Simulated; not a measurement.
The reference is LaTiO$_{3}$ in the cubic perovskite structure (space group Pm-3m, No. 221; a = 3.906 Å).

The other end (x = 1) is LaTiF3 in the cubic perovskite structure (space group Pm-3m, No. 221; ferromagnetic; a hypothetical phase, not in the database extracts checked): 14.87 Å³/atom, gap zero; this end may not be an ambient phase.

Method: PBEsol, spin-orbit coupling left out.

Base values:

* **Volume per atom**: 11.92 Å³

One thing is altered: F replaces 66.7 % of the O, ordered in a cell of 10 atoms (starting symmetry Amm2) and fully relaxed.

Tabulated Pauling electronegativity and covalent radius: O 3.44, 0.66 Å; F 3.98, 0.57 Å.

Starting cell:

```xyz
10
Lattice="-4.1100 0.0000 0.0000 0.0000 -4.1100 -4.1100 0.0000 -4.1100 4.1100" Properties=species:S:1:pos:R:3 pbc="T T T"
La     0.0000     0.0000     0.0000
La     0.0000    -4.1100     0.0000
Ti    -2.0550    -2.0550    -2.0550
Ti    -2.0550    -2.0550     2.0550
F      0.0000    -2.0550    -2.0550
O      0.0000    -2.0550     2.0550
F     -2.0550    -4.1100    -2.0550
F     -2.0550    -4.1100     2.0550
O     -2.0550    -6.1651     0.0000
F     -2.0550    -2.0550     0.0000
```

Task: Estimate the effect on the volume per atom.

Result: The volume per atom goes up by 2.55 Å³ (11.92 Å³ → 14.47 Å³). The cell relaxes far from the cubic perovskite shape: its conventional edges go from 4.11, 8.22 and 8.22 Å at the start to 3.82, 7.58 and 9.98 Å.

The magnetic state is the one reached from the starting moments; the real material's order can differ, and small cells can't hold many antiferromagnetic ones. Each cell is one ordered arrangement of few atoms, which overstates ordering effects compared with a random alloy. Stability against distortions was not tested. In LaTiOF2 the two Ti moments are antiparallel and unequal (0.91 and −0.68 μB). No Hubbard U is applied, and correlation can decide whether such a compound is a metal. Spin-polarised in the final run: LaTiOF2 and LaTiF3; the other runs are not. An odd electron count without spin: LaTiO3. Many cubic perovskites are stable only at high temperature; LaTiO3 and LaTiF3 were held cubic, without tilts or polar distortions, while LaTiOF2 could distort within the polar group Amm2, so the volume change includes that distortion.
